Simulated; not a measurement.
Band offset of CaO/NaF (001) on NaF by the potential line-up, from a (001) superlattice of 6 layers of CaO and 6 of NaF (both in the rock salt type), in-plane lattice that of NaF; the cell holds Ca6O6Na6F6. Offsets are the edge of NaF less that of CaO.

Values marked by level come from PBE (plane waves to 420 eV, PAW); r2SCAN (plane waves to 500 eV, PAW); HSE06 (plane waves to 420 eV, PAW). Geometries and values that name no level are of the first. No spin–orbit coupling; PBE gaps are too small against experiment, and so are HSE06 gaps of wide-gap ionic insulators such as these. Its k-point mesh 7×7×1, Fermi–Dirac width 0.01 eV. HSE06 ran on meshes of its own (6×6×4); its edges and gaps are taken over the mesh and over extra points off it, mostly where PBE has its edges.

```tsv
quantity (eV)	CaO	NaF
valence edge over the bulk's mean potential (HSE06)	3.001	-2.995
conduction edge over the same (HSE06)	8.250	5.238
```

In the superlattice the mean electrostatic potential energy in NaF lies +2.192 eV against that in CaO (PBE).

Problem. Work out the offsets and the type of alignment.

Solution. Valence: -2.995 − (3.001) + (+2.192) = -3.80 eV. Conduction: 5.238 − (8.250) + (+2.192) = -0.82 eV. With HSE06 edges the junction is type II (staggered); as HSE06 gaps are too small here, the sign of the small conduction offset, and with it the type, is uncertain for the real junction.
